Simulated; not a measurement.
Step 10 of a relaxation of a melt-quenched model of amorphous Si$_{48}$Ge$_{24}$. It is a model cell: composition and starting density were chosen by hand, and all elements were melted together.

```xyz
72
Lattice="12.2501 0.0019 0.4345 0.0019 11.1919 0.1373 0.4345 0.1373 11.2778" Properties=species:S:1:pos:R:3 pbc="T T T"
Si     3.7004     6.9789     6.9950
Si     1.9470     3.1869     3.4343
Si     4.3291     0.5914     1.3258
Si     5.9177     6.1182     3.2390
Si    11.0148     0.9757     3.1016
Si     3.1988     4.0421    11.0923
Si     0.5159     4.8803     7.3951
Si     4.0509     8.7312    10.4161
Si     8.5639     4.6119     9.5176
Si     4.6350     4.7898     9.4130
Si    11.7843     2.5446     9.0728
Si     4.8182     1.2336     8.7289
Si    12.4332     8.7301    11.2400
Si     9.4058     2.6133     6.3131
Si     2.7238     5.9983     5.0685
Si     8.1416     9.0862    11.8279
Si    12.3374     2.1963     4.8773
Si     9.5214     7.9996     7.9869
Si     3.1654    10.6207    11.6530
Si     9.4127     6.7947     3.6313
Si     7.4364     5.7279     5.1599
Si    11.1541     5.7262     4.8799
Si     0.8910     5.2933     2.7538
Si     8.6643     9.5625     6.3316
Si     2.4382     5.8055     8.6050
Si     9.2521     9.1346     4.0475
Si     2.6853     0.6609     9.5208
Si     4.6448     9.5645     4.9612
Si     9.7098     0.3571     6.8839
Si    10.4147     3.5062     4.3255
Si     0.5877     6.7206     5.8297
Si     6.3859     9.0523     6.4658
Si     7.6865     6.6625     8.5961
Si     4.1348     7.3918     1.2995
Si     2.3141     5.9120     0.9320
Si     1.4062     2.9510     6.3912
Si     3.4195     2.6919     1.6840
Si    10.2884     4.0788     7.9480
Si     0.4336    10.3203     1.0086
Si     0.7762     0.9015     7.4280
Si     2.0811     7.3645    10.3344
Si    10.2440     1.8924    10.9515
Si     9.5187     6.0694     6.6463
Si     6.5883     6.9075     1.0626
Si     6.1059     6.7495     6.8411
Si     7.7928    10.2739     2.5379
Si     6.0770     1.4083    10.7502
Si    11.9014     1.4294     0.9247
Ge     3.9927     7.5765     3.7037
Ge     5.4643    10.1182     8.4561
Ge     1.4812     2.6981    10.1269
Ge    11.9215    -0.0091     5.8580
Ge    10.4944     4.5247    11.0939
Ge     5.8583     2.4052     4.1262
Ge     9.5508     0.1062     9.3379
Ge    11.6895     7.3395     2.3854
Ge     7.2654    10.6240    10.1766
Ge     8.8653     1.1981     1.8830
Ge     8.2618     3.4151     2.9369
Ge     3.5502     3.6219     5.3358
Ge     5.0800     3.3015     7.4630
Ge     5.4752     3.9453     2.1667
Ge    11.6190     9.7710     3.7779
Ge    11.5977     3.8091     1.8366
Ge     5.7857     6.8810    10.1315
Ge     8.6781     5.6220     1.5908
Ge     5.6480    11.1766     3.4145
Ge     7.1529     3.4193     6.0017
Ge    10.1702     8.9615    10.2536
Ge     1.3595     9.9974     8.6082
Ge     6.6644     3.7714    10.9581
Ge     3.3583     9.3883     7.1169
```

Calculation: PBE, scalar-relativistic without spin-orbit coupling (plane waves to 420 eV, PAW). Sampling: one k-point at (1/4, 1/4, 1/4); Fermi-Dirac width 0.05 eV; no spin polarisation.

Problem. Predict the force on each atom.

Solution. 
| atom | Fx | Fy | Fz |
|---|---|---|---|
| Si1 | 0.05 | -0.05 | 0.02 |
| Si2 | -0.07 | 0.06 | -0.06 |
| Si3 | 0.00 | 0.01 | 0.01 |
| Si4 | -0.01 | 0.03 | 0.00 |
| Si5 | -0.04 | 0.14 | 0.07 |
| Si6 | 0.07 | -0.03 | 0.01 |
| Si7 | 0.10 | 0.04 | 0.04 |
| Si8 | 0.00 | 0.07 | 0.01 |
| Si9 | -0.06 | -0.05 | -0.03 |
| Si10 | -0.01 | -0.02 | -0.03 |
| Si11 | 0.07 | 0.11 | -0.08 |
| Si12 | 0.00 | -0.03 | 0.02 |
| Si13 | 0.00 | -0.13 | 0.00 |
| Si14 | 0.01 | -0.02 | -0.03 |
| Si15 | 0.08 | 0.03 | 0.02 |
| Si16 | 0.05 | -0.03 | 0.03 |
| Si17 | 0.00 | 0.04 | -0.04 |
| Si18 | -0.02 | 0.39 | 0.19 |
| Si19 | -0.09 | -0.03 | 0.01 |
| Si20 | -0.05 | -0.04 | 0.07 |
| Si21 | 0.04 | 0.11 | -0.01 |
| Si22 | -0.03 | 0.08 | 0.00 |
| Si23 | 0.08 | 0.04 | -0.04 |
| Si24 | 0.08 | -0.03 | 0.03 |
| Si25 | 0.04 | -0.01 | -0.04 |
| Si26 | -0.10 | -0.07 | 0.06 |
| Si27 | -0.03 | 0.02 | 0.00 |
| Si28 | -0.04 | 0.06 | -0.01 |
| Si29 | -0.07 | -0.07 | 0.07 |
| Si30 | 0.06 | -0.05 | -0.01 |
| Si31 | 0.01 | -0.10 | -0.07 |
| Si32 | 0.02 | 0.02 | 0.02 |
| Si33 | -0.14 | -0.06 | 0.11 |
| Si34 | -0.16 | 0.11 | 0.04 |
| Si35 | 0.03 | 0.05 | -0.03 |
| Si36 | 0.00 | -0.06 | -0.04 |
| Si37 | 0.02 | -0.01 | 0.08 |
| Si38 | -0.12 | -0.09 | 0.02 |
| Si39 | -0.01 | -0.03 | -0.01 |
| Si40 | -0.03 | 0.02 | -0.02 |
| Si41 | -0.04 | 0.00 | -0.03 |
| Si42 | -0.02 | 0.03 | 0.06 |
| Si43 | 0.14 | -0.32 | -0.13 |
| Si44 | 0.14 | 0.04 | 0.02 |
| Si45 | -0.03 | -0.01 | -0.06 |
| Si46 | 0.04 | -0.01 | 0.04 |
| Si47 | -0.03 | 0.04 | 0.03 |
| Si48 | -0.04 | -0.12 | -0.07 |
| Ge49 | 0.04 | -0.02 | 0.03 |
| Ge50 | -0.06 | -0.03 | 0.21 |
| Ge51 | -0.03 | 0.02 | 0.10 |
| Ge52 | 0.10 | -0.12 | -0.20 |
| Ge53 | -0.01 | -0.01 | -0.06 |
| Ge54 | 0.02 | -0.03 | -0.03 |
| Ge55 | 0.15 | 0.09 | -0.14 |
| Ge56 | 0.00 | 0.09 | 0.07 |
| Ge57 | 0.00 | 0.04 | -0.03 |
| Ge58 | -0.06 | 0.00 | -0.04 |
| Ge59 | -0.12 | -0.08 | -0.08 |
| Ge60 | 0.08 | -0.01 | 0.01 |
| Ge61 | 0.01 | 0.02 | -0.04 |
| Ge62 | -0.03 | 0.09 | -0.02 |
| Ge63 | 0.08 | 0.01 | -0.03 |
| Ge64 | -0.06 | 0.07 | 0.02 |
| Ge65 | -0.04 | -0.09 | -0.01 |
| Ge66 | -0.04 | -0.08 | 0.00 |
| Ge67 | -0.01 | 0.00 | -0.02 |
| Ge68 | 0.00 | -0.05 | 0.00 |
| Ge69 | 0.06 | 0.06 | 0.03 |
| Ge70 | -0.01 | 0.04 | 0.10 |
| Ge71 | 0.05 | -0.02 | -0.01 |
| Ge72 | -0.04 | -0.03 | -0.09 |
(forces in eV/Å)
